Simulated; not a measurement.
Take BaHfO3 in the cubic perovskite structure (space group Pm-3m, No. 221; a = 4.157 Å) as the base.

Now apply this change: the cell is scaled by 0.9780 in all directions; the atoms relax in the strained cell.

Levels (PAW): PBEsol (420 eV, no SOC); PBEsol+SOC (420 eV, noncollinear with spin-orbit coupling).

The geometry is relaxed with PBEsol.

| Quantity | Value |
|---|---|
| PBEsol band gap | 3.66 eV |

With PBEsol+SOC at the same geometry, the hole mass (degenerate bands, along [100]) comes out as 0.32, 2.0 mₑ (at Γ); the electron mass (degenerate bands, along [100]) comes out as 0.31, 0.72 mₑ (at Γ); the band gap decreases by 0.183 eV, from 3.66 eV to 3.47 eV. The threefold valence maximum splits by Δso ≈ 0.28 eV.

Single points use the geometry relaxed with PBEsol. The spin-orbit shifts are approximate. Spin-orbit coupling, missing from the scalar runs, can matter with Hf. Effective masses come from finite differences of ±0.01 Å⁻¹. Whether these cells are dynamically stable was not tested.
